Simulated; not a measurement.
Phonon-limited electron mobility of C (Fd-3m) in cm²/(V·s), PBEsol, finite-displacement electron-phonon coupling, linearised Boltzmann equation run with an electronic-structure code. Condition of this run: hydrostatic pressure -10 GPa (the target of the relaxation). Geometry: relaxed with this functional, without spin-orbit coupling.

```csv
Condition,μ
150 K,5400
200 K,3400
250 K,2300
300 K,[?]
350 K,1150
400 K,842
500 K,[?]
600 K,299
```

### Question
Complete the blanks.

### Answer

- 300 K, μ: 1610
- 500 K, μ: 481

### Question
What exponent p of μ ∝ T^−p fits 200 to 400 K (along x)?

### Answer
p ≈ 2.0; acoustic deformation-potential scattering alone gives 1.5.

Scattering by harmonic phonons alone: no impurities, screening or carrier-carrier scattering, bands fixed at 0 K. From a coarser fine mesh the values given move by up to 8 %. The mesh was bound by memory.
